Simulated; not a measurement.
**WS2: transverse stress against strain**

WS2 (2H layered, P6_3/mmc, 16.485 Å³/atom at rest, c along z) under a strain ε along c (axis z), the other axes held. PBEsol-D3(BJ) in a plane-wave DFT program (PAW, default set), 420 eV, 12×12×3 Γ-centred mesh, Fermi-Dirac smearing 0.05 eV; ions are relaxed within the symmetry of each cell. Stress is positive for a compressed cell.

Here s stands for strain and y for stress xx.

```csv
strain (%),stress xx (GPa)
-1.20,0.22
-0.60,0.10
0.00,0.00
0.60,-0.09
1.20,-0.17
3.00,?
```

**Question.** Using a straight line, estimate the missing y at s = 3.00 from the other rows, showing the fit.

**Answer.** Means: s 0, y 0.012. About the means, the sum of products is -0.58200 and the sum of squares of s is 3.6000; the slope is their ratio. Least squares gives y = 0.012 - 0.1617·s. Residuals (row less fit): 0.014, -0.009, -0.012, -0.005, 0.012; standard error 0.014 (degrees of freedom: 3). The slope gives the elastic constant C13 = 16.2 ± 0.7 GPa. At the withheld row, y = 0.012 - 0.1617 × 3.0 = -0.473 GPa. The calculation gives -0.35 GPa, 0.123 GPa above the prediction (21.6 % of the range of y in the table). The row lies outside the fitted rows, so this is an extrapolation. From the scatter of the fitted rows alone, a prediction at this place has a standard error of 0.027 GPa, so the miss is 4.6 times that.

One order more, fitted to all 11 runs of the series, follows each within 0.02, so the miss is the next term of a smooth law. Rows are the converged runs of the series near zero and its far end; series whose fitted rows scatter by over a few per cent of the range, as at a crossing or softening among them, aren't shown in this form. Most that stay on the fit to the last digits aren't either.
